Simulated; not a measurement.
The parent structure is Ge (space group P6_3/mmc, No. 194; a = 4.067 Å, c = 13.336 Å; a cell from a computed database, its experimental status unchecked). Axes: x lies along a and z along c of the hexagonal cell.

(Cell as relaxed with PBE.)

Levels (PAW, earlier PAW set): PBE (420 eV, scalar-relativistic without spin-orbit coupling); PBEsol (420 eV, no spin-orbit coupling).

Each level relaxes its own structure.

```json
[
 {"base": "volume per atom", "PBE": "23.88 Å³", "PBEsol": "22.82 Å³"},
 {"base": "lattice parameter a", "PBE": "4.067 Å", "PBEsol": "4.005 Å"},
 {"base": "band gap", "PBE": "zero", "PBEsol": "zero"}
]
```

One thing is altered: biaxial strain +1.99 %, plane normal [001], relaxed out of plane (Cartesian); in-plane vectors clamped, the third vector and the atoms free.

| quantity | PBE | PBEsol |
|---|---|---|
| volume per atom | 24.69 Å³ | 23.57 Å³ |
| pressure (mean of the normal stresses, compression positive) | -1.8 GPa | -2.0 GPa |
| band gap | zero | zero |

PBE's volume per atom lies 1.114 Å³ above PBEsol's (4.7 %); PBE's pressure lies 0.2 GPa above PBEsol's; the two agree on the band gap. Neither level is exact; PBEsol is the comparison here, not a measurement.

A case with no gap was solved on a k-mesh chosen for an insulator, which is coarse for it. Whether these cells are dynamically stable was not tested. Gaps under 0.05 eV, about the width of the smearing, are given as zero. This is not the structure that Ge has at room temperature and ambient pressure. A zero or small gap of Ge can be the functional's error rather than a property of the material.
